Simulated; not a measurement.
**H2 on monolayer 1H WS2, one in a 3x3 cell, started at the site 'hollow S-S-S'**

Host crystal: monolayer 1H WS2, with a band gap (PBE, scalar-relativistic without spin-orbit coupling).

These are PBE with D3(BJ) dispersion (plane waves to 420 eV, PAW) values and carry that method's errors.

Set-up: 29 atoms; mesh 2x2x1; 0.01 eV smearing; dipole correction on; 1 atoms held, the rest relaxed; no symmetry held; no spin, no spin-orbit, no U. At the end no host atom lies within bonding distance. In D3-corrected PBE it is, or lies within 0.03 eV of, the lowest of the starts that converged.

```json
{
 "adsorption energy against H2(g)": "-5.9 kJ/mol",
 "change_of_the_step_from_the_bottom_to_the_top_vacuum_level_against_the_clean_slab": "-0.010 eV",
 "energy_released_by_relaxation": "0.72 eV",
 "height of the binding atom over the mean of the host atoms within 0.3 Å of the top one": "3.012 Å",
 "nearest_host_atoms_of_the_binding_atom": "S at 3.36 Å, S at 3.58 Å, S at 3.70 Å",
 "largest_move_of_a_host_atom": "0.01 Å",
 "cost": "roughly 6 core-minutes"
}
```

A negative adsorption energy means that the adsorbate is more stable on the surface than in its reference.
